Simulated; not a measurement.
**MnO, pressure series**

Start from MnO in the rock salt structure (space group Fm-3m, No. 225; a = 4.3351 Å; ferromagnetic).

Cell and atoms are relaxed at each pressure.

All numbers come from PBEsol, scalar-relativistic without spin-orbit coupling.

Notes on the quantities. enthalpy: H = E + PV relative to the base's energy.

```json
[
 {"change": "base", "enthalpy": "–", "largest site moment": "3.80 μB", "lattice parameter a": "4.335 Å"},
 {"change": "pressure −2 GPa", "enthalpy": "-0.13 eV/atom", "largest site moment": "3.86 μB", "lattice parameter a": "4.361 Å"},
 {"change": "pressure −1 GPa", "enthalpy": "-0.06 eV/atom", "largest site moment": "3.83 μB", "lattice parameter a": "4.348 Å"},
 {"change": "pressure 0.3 GPa", "enthalpy": "+0.02 eV/atom", "largest site moment": "3.79 μB", "lattice parameter a": "4.331 Å"},
 {"change": "pressure 0.7 GPa", "enthalpy": "+0.04 eV/atom", "largest site moment": "3.78 μB", "lattice parameter a": "4.326 Å"},
 {"change": "pressure 1.5 GPa", "enthalpy": "+0.09 eV/atom", "largest site moment": "3.76 μB", "lattice parameter a": "4.315 Å"},
 {"change": "pressure 3 GPa", "enthalpy": "+0.19 eV/atom", "largest site moment": "3.72 μB", "lattice parameter a": "4.297 Å"},
 {"change": "pressure 5 GPa", "enthalpy": "+0.31 eV/atom", "largest site moment": "3.67 μB", "lattice parameter a": "4.277 Å"},
 {"change": "pressure 7.5 GPa", "enthalpy": "+0.46 eV/atom", "largest site moment": "3.63 μB", "lattice parameter a": "4.253 Å"},
 {"change": "pressure 10 GPa", "enthalpy": "+0.61 eV/atom", "largest site moment": "3.57 μB", "lattice parameter a": "4.231 Å"}
]
```

Load acts through the strain it causes; cell and atoms are relaxed under it. Stability against distortions was not tested. No other phases were tried under pressure. No Hubbard U is applied and the magnetic state is the run's own (MnO ferromagnetic); other magnetic orders, which need larger cells, were not tried and can change the gap. In its common phase, real MnO is an antiferromagnetic insulator at low temperature.
